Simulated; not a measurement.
**Several settings converged on a (110) slab of MoN (cut from a parent of space group no. 187; 14 atoms in the cell)**

```yaml
crystal:
  lattice:
    - [2.84751, 0.00000, 0.00000]
    - [0.00000, 4.98343, 0.00000]
    - [0.00000, 0.00000, 22.63160]
  atoms:
    - { symbol: Mo, position: [0.00000, 0.00000, 0.30930] }
    - { symbol: N, position: [0.50000, 0.66667, 0.30930] }
    - { symbol: Mo, position: [0.00000, 0.50000, 0.37287] }
    - { symbol: N, position: [0.50000, 0.16667, 0.37287] }
    - { symbol: Mo, position: [0.00000, 0.00000, 0.43643] }
    - { symbol: N, position: [0.50000, 0.66667, 0.43643] }
    - { symbol: Mo, position: [0.00000, 0.50000, 0.50000] }
    - { symbol: N, position: [0.50000, 0.16667, 0.50000] }
    - { symbol: Mo, position: [0.00000, 0.00000, 0.56357] }
    - { symbol: N, position: [0.50000, 0.66667, 0.56357] }
    - { symbol: Mo, position: [0.00000, 0.50000, 0.62713] }
    - { symbol: N, position: [0.50000, 0.16667, 0.62713] }
    - { symbol: Mo, position: [0.00000, 0.00000, 0.69070] }
    - { symbol: N, position: [0.50000, 0.66667, 0.69070] }
```

Base method: LDA (PW92), default PAW files made with PBE (plane waves).

Base settings: basis.ecutwfc = 30.9 Ry; kpoints.mp_grid.grid = 5 3 1; hamiltonian.xc = lda; hamiltonian.pseudopotentials = {kind: paw} (the program's default PAW files); scf.occupations.method = fermi_dirac; scf.occupations.width = 0.0073 Ry.

The count of work is k-points × plane waves × bands × iterations; it is no time. Core times come from one kind of shared machine, to one figure; runs under 30 s give none.

**The vacuum**

The mesh stays at the base's, so the ladder's end is converged at best in this setting alone.

Only quantities that move along the ladder and can be compared are tabulated.

```tsv
vacuum between outermost atoms (Å)	free energy less the last step's (meV/atom)	largest difference of a force vector from the last step's (eV/Å)	count of work / last
3.0	-106.44	2.658	0.30
4.0	-32.59	1.014	0.33
5.0	-7.80	0.302	0.35
6.0	-1.36	0.077	0.38
7.0	-0.14	0.018	0.40
8.0	-0.06	0.004	0.43
10.0	0.01	0.001	0.48
12.0	0.02	0.000	0.53
14.0	0.00	0.000	0.59
17.0	0.03	0.000	0.66
20.0	0.05	0.000	0.74
25.0	0.02	0.001	0.87
30.0	0.00	0.000	1.0
```

Smallest vacuum between outermost atoms (Å) that holds the forces within 0.005 eV/Å of the last step, with all finer ones: 8.0, at 0.43 of the last step's count of work; the step before is off by 0.018 eV/Å.

Smallest vacuum between outermost atoms (Å) that holds the free energy within 2 meV/atom of the last step, with all finer ones: 6.0, at 0.38 of the last step's count of work; the step before is off by 7.8 meV/atom.

**The k-point mesh**

Only quantities that move along the ladder and can be compared are tabulated.

| kpoints.mp_grid.grid | free energy less the last step's (meV/atom) | largest difference of a force vector from the last step's (eV/Å) | count of work / last | core time / last (rough) |
|---|---|---|---|---|
| 2 2 1 | 67.44 | 1.527 | 0.031 | – |
| 3 2 1 | 47.79 | 0.548 | 0.028 | – |
| 4 3 1 | -11.07 | 0.264 | 0.042 | – |
| 5 3 1 | -7.51 | 0.163 | 0.042 | – |
| 6 4 1 | 0.42 | 0.095 | 0.083 | 0.08 |
| 7 4 1 | -0.13 | 0.102 | 0.083 | 0.08 |
| 8 5 1 | 0.36 | 0.037 | 0.10 | 0.1 |
| 10 6 1 | 0.36 | 0.010 | 0.17 | 0.2 |
| 11 7 1 | 0.31 | 0.009 | 0.17 | 0.2 |
| 13 8 1 | 0.07 | 0.006 | 0.24 | 0.2 |
| 16 9 1 | -0.04 | 0.002 | 0.31 | 0.3 |
| 18 11 1 | -0.02 | 0.001 | 0.42 | 0.4 |
| 22 13 1 | 0.01 | 0.001 | 0.58 | 0.6 |
| 25 15 1 | 0.00 | 0.001 | 0.72 | 0.7 |
| 30 17 1 | 0.00 | 0.000 | 1.0 | 1 |

Coarsest kpoints.mp_grid.grid that holds the forces within 0.005 eV/Å of the last step, with all finer ones: 16 9 1, at 0.31 of the last step's count of work and about 0.3 of the last step's time; the step before is off by 0.006 eV/Å.

Coarsest kpoints.mp_grid.grid that holds the free energy within 0.5 meV/atom of the last step, with all finer ones: 6 4 1, at 0.083 of the last step's count of work and about 0.08 of the last step's time; the step before is off by 7.5 meV/atom.

**The plane-wave cutoff**

The mesh stays at the base's, so the ladder's end is converged at best in this setting alone.

Only quantities that move along the ladder and can be compared are tabulated.

| basis.ecutwfc | free energy less the last step's (meV/atom) | largest difference of a force vector from the last step's (eV/Å) | count of work / last |
|---|---|---|---|
| 15.4 Ry | 2631.23 | 0.633 | 0.14 |
| 18.4 Ry | 842.95 | 0.153 | 0.16 |
| 21.7 Ry | 229.29 | 0.070 | 0.20 |
| 26.1 Ry | 32.62 | 0.011 | 0.28 |
| 30.9 Ry | 3.43 | 0.001 | 0.36 |
| 37.1 Ry | 0.22 | 0.000 | 0.46 |
| 46.3 Ry | 0.09 | 0.000 | 0.65 |
| 61.7 Ry | 0.00 | 0.000 | 1.0 |

Coarsest basis.ecutwfc that holds the free energy within 2 meV/atom of the last step, with all finer ones: 37.1 Ry; the step before is off by 3.4 meV/atom.

Coarsest basis.ecutwfc that holds the forces within 0.02 eV/Å of the last step, with all finer ones: 26.1 Ry, at 0.28 of the last step's count of work; the step before is off by 0.070 eV/Å.

On the base run: the starting cell comes from a database of computed structures (which also holds hypothetical and non-ambient phases and stackings), without a prior relaxation at this level. The slab is cut from that crystal, and its faces are unrelaxed. Its lattice was rescaled by up to half a per cent. Spin polarisation is off; with an odd number of electrons in the cell that forces a metal, and a magnetic state may lie lower. In the base run, forces exceed 1 eV/Å. Without a gap this mesh is coarse (it stands for a supercell whose shortest in-plane vector is 14 Å).

Keys are those of the program.
